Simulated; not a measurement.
Bader charge (e) of the atoms of the slab's upper half, from the top down, for a constructed model of the (111) surface of fcc Au, a pseudomorphic layer of Al in the other hollow (bottom of the slab: a bare face, its two planes held).

These are PBE (plane waves to 420 eV, PAW) values and carry that method's errors.

Slab: 7 atoms, 14.1 Å thick at the start; k 15x15x1, smearing 0.1 eV, dipole-corrected; 2 atoms held, the rest relaxed; start symmetry kept, larger cells not searched; no spin, no spin-orbit, no U. In PBE it is, or lies within 0.01 eV a 1x1 cell of, the lowest of the 2 structures of its composition computed so far; larger cells were not tried.

### Question
The atoms and their depths (Å) are Al7 0.00, Au6 2.19, Au5 4.68, Au4 7.11. Give the Bader charge (e) of each.

### Answer
Al7 0.58, Au6 -0.55, Au5 -0.03, Au4 0.00.
